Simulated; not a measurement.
Cell of AlAs/GaP zinc blende (001) superlattice Al7Ga5As6P6 on AlAs, with like interfaces, relaxed at this level with a, b, angles of the cell held:

```yaml
crystal:
  lattice:
    - [4.05122, 0.00000, 0.00000]
    - [0.00000, 4.05122, 0.00000]
    - [0.00000, 0.00000, 33.08744]
  atoms:
    - { symbol: Al, position: [0.00000, 0.00000, 0.99844] }
    - { symbol: As, position: [0.50000, 0.00000, 0.04156] }
    - { symbol: Al, position: [0.50000, 0.50000, 0.08473] }
    - { symbol: As, position: [0.00000, 0.50000, 0.12798] }
    - { symbol: Al, position: [0.00000, 0.00000, 0.17122] }
    - { symbol: As, position: [0.50000, 0.00000, 0.21446] }
    - { symbol: Al, position: [0.50000, 0.50000, 0.25771] }
    - { symbol: As, position: [0.00000, 0.50000, 0.30096] }
    - { symbol: Al, position: [0.00000, 0.00000, 0.34420] }
    - { symbol: As, position: [0.50000, 0.00000, 0.38744] }
    - { symbol: Al, position: [0.50000, 0.50000, 0.43069] }
    - { symbol: As, position: [0.00000, 0.50000, 0.47386] }
    - { symbol: Al, position: [0.00000, 0.00000, 0.51698] }
    - { symbol: P, position: [0.50000, 0.00000, 0.55675] }
    - { symbol: Ga, position: [0.50000, 0.50000, 0.59718] }
    - { symbol: P, position: [0.00000, 0.50000, 0.63735] }
    - { symbol: Ga, position: [0.00000, 0.00000, 0.67746] }
    - { symbol: P, position: [0.50000, 0.00000, 0.71758] }
    - { symbol: Ga, position: [0.50000, 0.50000, 0.75771] }
    - { symbol: P, position: [0.00000, 0.50000, 0.79784] }
    - { symbol: Ga, position: [0.00000, 0.00000, 0.83796] }
    - { symbol: P, position: [0.50000, 0.00000, 0.87807] }
    - { symbol: Ga, position: [0.50000, 0.50000, 0.91824] }
    - { symbol: P, position: [0.00000, 0.50000, 0.95867] }
```

These are PBE (plane waves to 420 eV, PAW) values and carry that method's errors. No spin–orbit coupling. Its k-point mesh 6×6×1, Fermi–Dirac width 0.01 eV.

**Question.** Give the plane-averaged electrostatic potential energy of an electron along the normal (the smooth PAW potential), about its mean over the cell.

**Answer.** (z (Å), V (eV)): (0.000, 0.95); (0.294, 0.73); (0.588, 0.13); (0.882, 0.61); (1.176, 1.82); (1.323, 2.15); (1.618, 1.67); (1.912, 0.45); (2.206, 0.19); (2.500, 0.77); (2.794, 0.97); (3.088, 0.80); (3.382, 0.23); (3.529, 0.10); (3.823, 0.95); (4.118, 2.05); (4.412, 1.89); (4.706, 0.70); (5.000, 0.11); (5.294, 0.68); (5.588, 0.96); (5.882, 0.87); (6.029, 0.69); (6.323, 0.12); (6.617, 0.67); (6.912, 1.87); (7.206, 2.06); (7.500, 0.99); (7.794, 0.10); (8.088, 0.55); (8.235, 0.79); (8.529, 0.97); (8.823, 0.79); (9.117, 0.21); (9.412, 0.42); (9.706, 1.63); (10.000, 2.16); (10.294, 1.28); (10.588, 0.19); (10.735, 0.12); (11.029, 0.70); (11.323, 0.96); (11.617, 0.86); (11.911, 0.36); (12.206, 0.23); (12.500, 1.35); (12.794, 2.17); (12.941, 2.04); (13.235, 0.93); (13.529, 0.10); (13.823, 0.57); (14.117, 0.93); (14.411, 0.91); (14.706, 0.50); (15.000, 0.11); (15.294, 1.07); (15.441, 1.69); (15.735, 2.15); (16.029, 1.22); (16.323, 0.16); (16.617, 0.44); (16.911, 0.89); (17.205, 0.89); (17.500, 0.42); (17.647, -0.01); (17.941, -1.45); (18.235, -2.95); (18.529, -3.10); (18.823, -1.67); (19.117, -0.22); (19.411, 0.14); (19.705, 0.10); (20.000, 0.10); (20.147, 0.10); (20.441, -0.45); (20.735, -1.98); (21.029, -3.14); (21.323, -2.61); (21.617, -1.01); (21.911, 0.01); (22.205, 0.09); (22.352, 0.08); (22.647, 0.09); (22.941, -0.02); (23.235, -1.11); (23.529, -2.70); (23.823, -3.11); (24.117, -1.86); (24.411, -0.38); (24.705, 0.10); (24.852, 0.09); (25.146, 0.08); (25.441, 0.10); (25.735, -0.40); (26.029, -1.89); (26.323, -3.11); (26.617, -2.68); (26.911, -1.09); (27.058, -0.41); (27.352, 0.10); (27.646, 0.08); (27.941, 0.09); (28.235, 0.00); (28.529, -1.03); (28.823, -2.64); (29.117, -3.13); (29.411, -1.95); (29.558, -1.12); (29.852, -0.02); (30.146, 0.10); (30.440, 0.10); (30.735, 0.14); (31.029, -0.24); (31.323, -1.70); (31.617, -3.11); (31.764, -3.25); (32.058, -2.26); (32.352, -0.62); (32.646, 0.43); (32.940, 0.90)
